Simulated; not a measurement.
**Cd: response to strain**

Take Cd in the hcp (Mg type) structure (space group P6_3/mmc, No. 194; a = 3.0294 Å, c = 5.7589 Å; relaxed with 0.1 eV smearing) as the base. Axes: x lies along a and z along c of the hexagonal cell.

Strains are applied to the cell and any free atomic positions relax.

All numbers come from PBE/PAW, no spin-orbit coupling.

Candidates:
(a) uniaxial strain ε_xx = +1.00 %
(b) uniaxial strain ε_xx = +3.00 %
(c) uniaxial strain ε_xx = +1.50 %
(d) uniaxial strain ε_xx = +2.00 %

Notes on the quantities. energy relative to the base: free energy F.

Problem. Order them by energy relative to the base, highest first.

Solution. (b) uniaxial strain ε_xx = +3.00 % (+4.1 meV/atom), (d) uniaxial strain ε_xx = +2.00 % (+1.9 meV/atom), (c) uniaxial strain ε_xx = +1.50 % (+1.1 meV/atom), (a) uniaxial strain ε_xx = +1.00 % (+0.5 meV/atom)

Stability against distortions was not tested.
